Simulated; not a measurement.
The parent structure is ZnSiP2 in the chalcopyrite structure (space group I-42d, No. 122; a = 5.419 Å, c = 10.539 Å). Axes: x, y, z lie along a, b, c of the conventional cell.

(Cell as relaxed with PBE.)

Levels (PAW): PBE (420 eV, without spin-orbit coupling); r2SCAN (500 eV, scalar-relativistic without spin-orbit coupling).

Each level relaxes its own structure.

| base | PBE | r2SCAN |
|---|---|---|
| volume per atom | 19.34 Å³ | 18.92 Å³ |
| lattice parameter a | 5.419 Å | 5.378 Å |
| band gap | 1.36 eV | 1.55 eV |

Now apply this change: uniaxial stress, 8 GPa compression along z; all other stress components relax to zero.

```json
[
 {"quantity": "hole mass", "PBE": "0.17 mₑ along z, 0.40 mₑ across (at Γ)", "r2SCAN": "0.20 mₑ along z, 0.37 mₑ across (at Γ)"},
 {"quantity": "energy relative to the base (free energy F)", "PBE": "+69 meV/atom", "r2SCAN": "+54 meV/atom"},
 {"quantity": "band gap", "PBE": "0.25 eV", "r2SCAN": "0.60 eV"}
]
```

PBE's energy relative to the base lies 15 meV/atom above r2SCAN's; PBE's band gap lies 0.35 eV below r2SCAN's. Neither level is exact; r2SCAN is the comparison here, not a measurement.

Load acts through the strain it causes; cell and atoms are relaxed under it. Effective masses come from finite differences of ±0.01 Å⁻¹. Stability under load was not tested beyond the relaxation. The zero or small gap of ZnSiP2 under uniaxial stress, 8 GPa compression along z can change with the level of theory.
